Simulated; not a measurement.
Starting structure for the (101) surface of MnP-type NiSi in its 1x1 cell (cut with top plane Si, bottom plane Si), outermost plane spacing 0.73 Å in the ideal cut (one of several cuts of this face), with 2 Si a cell over the bulk's ratio.

```
CELL_PARAMETERS angstrom
      3.36339     0.00000     0.00000
      0.00000     7.63852     0.00000
      0.00000     0.00000    28.50000
ATOMIC_POSITIONS crystal
  Si 0.75000 0.89794 0.28689
  Si 0.25000 0.64305 0.31243
  Si 0.25000 0.23345 0.33475
  Ni 0.75000 0.44281 0.34020
  Ni 0.25000 0.93537 0.34237
  Ni 0.75000 0.14660 0.39052
  Ni 0.25000 0.63917 0.39268
  Si 0.75000 0.84853 0.39813
  Si 0.75000 0.43892 0.42045
  Si 0.25000 0.18404 0.44599
  Si 0.25000 0.77444 0.46831
  Ni 0.75000 0.98379 0.47376
  Ni 0.25000 0.47636 0.47593
  Ni 0.75000 0.68759 0.52407
  Ni 0.25000 0.18016 0.52624
  Si 0.75000 0.38951 0.53169
  Si 0.75000 0.97991 0.55401
  Si 0.25000 0.72503 0.57955
  Si 0.25000 0.31543 0.60187
  Ni 0.75000 0.52478 0.60732
  Ni 0.25000 0.01735 0.60948
  Ni 0.75000 0.22858 0.65763
  Ni 0.25000 0.72115 0.65980
  Si 0.75000 0.93050 0.66525
  Si 0.75000 0.52090 0.68757
  Si 0.25000 0.26602 0.71311
```

The numbers are results of PBE (plane waves to 420 eV, PAW), not measurements.

Model: 26-atom slab, Ni12Si14, 12.1 Å thick at the start, 11x5x1 mesh, Fermi-Dirac 0.1 eV, dipole correction, all atoms relaxed; held to the start's symmetry, so lower structures may exist; no spin (magnetic order not tried), no spin-orbit, no U.

**Question.** Which atoms move most when this structure relaxes, how far, and what energy is gained?

**Answer.** the energy falls by 0.095 eV. Moves over a fifth of the largest (Å, atoms counted from 1):

```tsv
atom	Δx	Δy	Δz
Si1	0.00	-0.26	-0.02
Si26	0.00	0.26	0.02
Si2	0.00	-0.08	0.00
Si25	0.00	0.08	0.00
```

Path of the relaxation:

```json
[
 {"step": "1", "E − E_final (eV)": "0.095", "largest force component (eV/Å)": "0.372"},
 {"step": "2", "E − E_final (eV)": "0.059", "largest force component (eV/Å)": "0.244"},
 {"step": "3", "E − E_final (eV)": "0.005", "largest force component (eV/Å)": "0.073"},
 {"step": "4", "E − E_final (eV)": "0.002", "largest force component (eV/Å)": "0.034"},
 {"step": "5", "E − E_final (eV)": "0.000", "largest force component (eV/Å)": "0.016"}
]
```
